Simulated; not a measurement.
Subject: the formation energy of NbC (rock salt, Fm-3m) from the elements. Reaction: C (graphite) + Nb (bcc) → NbC (rock salt). The sign is products less reactants. The value is per atom of the solid.

NbC (rock salt, Fm-3m), 2 atoms in the cell; spin state with PBE: run without spin, k-point mesh 14×14×14 on the run's own vectors.
Space group Fm-3m (No. 225); a = b = c = 4.4497 Å, α = β = γ = 90.00°

| atom | site | symmetry | x | y | z |
|---|---|---|---|---|---|
| Nb | 4a | m-3m | 0.0000 | 0.0000 | 0.0000 |
| C | 4b | m-3m | 0.5000 | 0.5000 | 0.5000 |
(The calculation used a cell of 2 atoms; values per cell refer to that cell.)

C (graphite, P6₃/mmc), 4 atoms in the cell, k-point mesh 18×18×6 on the run's own vectors. Conventional cell: a = 2.465 Å, b = 2.465 Å, c = 6.741 Å, α = 90.00°, β = 90.00°, γ = 120.00°.

Nb (bcc, Im-3m), 1 atom in the cell; spin state with PBE: run without spin, k-point mesh 26×26×26 on the run's own vectors. Conventional cell: a = b = c = 3.267 Å, α = β = γ = 90.00°.

Computed with an electronic-structure code (plane waves, PAW), its PAW set soft_1, cutoff 420 eV, 500 eV for r2SCAN. The structures are at rest with PBE+D3(BJ); other levels are single points on them. Neutral cells; Fermi-Dirac smearing of at most 0.10 eV in the solids, energies taken to zero width. The lattices are those relaxed with PBE+D3(BJ), so at other levels the solids can be strained, which adds to the spread. A dispersion term (D3(BJ), or D4 for r2SCAN) was computed beside these levels and is taken off wherever the name lacks it. Static lattices, no vibrational contributions.

### Question
What is the computed value (r2SCAN)?

### Answer
-0.64 eV/atom, for C (graphite) + Nb (bcc) → NbC (rock salt).

### Question
What do the other levels give, and how wide is the spread?

### Answer
```
Functional  value (eV/atom)  less r2SCAN
----------  ---------------  -----------
PBE                   -0.55         0.09
r2SCAN+D4             -0.67        -0.03
```

The levels span 0.12 eV/atom, from r2SCAN+D4 (-0.67) to PBE (-0.55).

The program is a code for electronic structure.
